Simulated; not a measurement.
O on the N site in beta Si3N4: one set of geometries, relaxed with PBE, evaluated (PAW, plane waves to 420 eV, 500 eV under r2SCAN) with PBE, r2SCAN.

Cell and caveats: 84-site cell; 2×2×2 shifted k-points; start: the N(2,3-fold) site; charged states image-corrected; energies good to tenths of an eV; flagged in the runs: a host whose relaxation on this sampling wasn't shown to rest.

```csv
quantity,PBE,r2SCAN
host gap (eV),4.25,4.90
"ε(+1/0) above the VBM (eV), not thermodynamic with either functional",3.39,3.62
"ε(0/−1) above the VBM (eV), not thermodynamic with either functional",2.74,3.21
"neutral formation energy against N2 molecule in a box, O2 molecule in a box (eV)",0.85,0.88
largest moment on one atom at charge 0 (μB),0.12,0.14
```

PBE narrows the gap by 0.65 eV against r2SCAN, the highest level run, and puts the levels 0.35 eV lower above the valence-band maximum on average.

The program is a code for electronic structure.
